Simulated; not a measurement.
A 33-atom cell of Cu interstitial in beta tin, charge 0, off equilibrium (a step of a relaxation). Method: PBE, PAW (plane waves to 420 eV). 5×5×3 Γ-centred k-points, no spin polarisation. The relaxation began from host sites. No random moves were made, so the site's symmetry is held. Other starts of this defect can end lower.

```
33
Lattice="5.935 5.935 0.000 -5.935 5.935 0.000 0.000 0.000 12.904" Properties=species:S:1:pos:R:3 pbc="T T T"
Sn     0.092    -0.092     0.000
Sn    -3.097     3.036     1.747
Sn     0.158     3.077     0.859
Sn    -2.957     5.950     2.426
Sn     3.010     2.964     1.619
Sn    -0.005     5.940     0.000
Sn     2.962     5.916     2.442
Sn    -0.010     8.885     0.817
Sn     0.015    -0.017     3.228
Sn    -2.972     2.962     4.858
Sn     0.001     2.969     4.038
Sn    -2.965     5.933     5.645
Sn     2.967     2.968     4.843
Sn    -0.011     5.949     3.232
Sn     2.966     5.934     5.660
Sn    -0.012     8.903     4.046
Sn    -0.003     0.003     6.452
Sn    -2.962     2.972     8.046
Sn     0.001     2.970     7.244
Sn    -2.968     5.947     8.858
Sn     2.967     2.968     8.062
Sn     0.000     5.935     6.452
Sn     2.966     5.934     8.867
Sn     0.002     8.900     7.260
Sn     0.017    -0.015     9.677
Sn    -3.036     3.097    11.158
Sn     0.019     2.974    10.462
Sn    -2.950     5.945    12.087
Sn     2.971     2.925    11.286
Sn    -0.013     5.946     9.672
Sn     2.858     5.777    12.045
Sn    -0.015     8.892    10.479
Cu    -1.807     1.807     0.000
```

Question: Which atoms (counted from 1) feel the largest forces, and how much energy is released by the end of this relaxation?

Answer: 
| atom | Fx | Fy | Fz | size (eV/Å) |
|---|---|---|---|---|
| Cu33 | 0.57 | -0.57 | 0.00 | 0.80 |
| Sn2 | -0.32 | 0.28 | 0.47 | 0.63 |
| Sn26 | -0.28 | 0.32 | -0.47 | 0.63 |
| Sn31 | -0.34 | -0.31 | -0.28 | 0.54 |
| Sn3 | 0.31 | 0.34 | 0.28 | 0.54 |
Relaxation lowers the energy by 0.21 eV.
